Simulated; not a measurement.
A structure of (SrTe)1/(PbTe)5 rock salt (001) superlattice on PbTe off equilibrium:

```
CELL_PARAMETERS angstrom
      4.64529     0.00000     0.00000
      0.00000     4.64529     0.00000
      0.00000     0.00000    19.84228
ATOMIC_POSITIONS crystal
  Sr 0.00000 0.00000 0.00000
  Te 0.50000 0.50000 0.00000
  Pb 0.50000 0.50000 0.16895
  Te 0.00000 0.00000 0.16895
  Pb 0.00000 0.00000 0.33448
  Te 0.50000 0.50000 0.33448
  Pb 0.50000 0.50000 0.50000
  Te 0.00000 0.00000 0.50000
  Pb 0.00000 0.00000 0.66552
  Te 0.50000 0.50000 0.66552
  Pb 0.50000 0.50000 0.83105
  Te 0.00000 0.00000 0.83105
```

The numbers are results of PBE (plane waves to 420 eV, PAW), not measurements. No spin–orbit coupling. Its k-point mesh 7×7×2, Fermi–Dirac width 0.01 eV.

Problem. What forces act on the atoms (eV/Å, in the order given), and what is the pressure?

Solution. 
```
atom     Fx     Fy      Fz
----  -----  -----  ------
Sr1   0.000  0.000   0.000
Te2   0.000  0.000   0.000
Pb3   0.000  0.000  -0.035
Te4   0.000  0.000   0.057
Pb5   0.000  0.000  -0.011
Te6   0.000  0.000  -0.034
Pb7   0.000  0.000   0.000
Te8   0.000  0.000   0.000
Pb9   0.000  0.000   0.011
Te10  0.000  0.000   0.034
Pb11  0.000  0.000   0.035
Te12  0.000  0.000  -0.057
```

Pressure: 0.25 GPa.
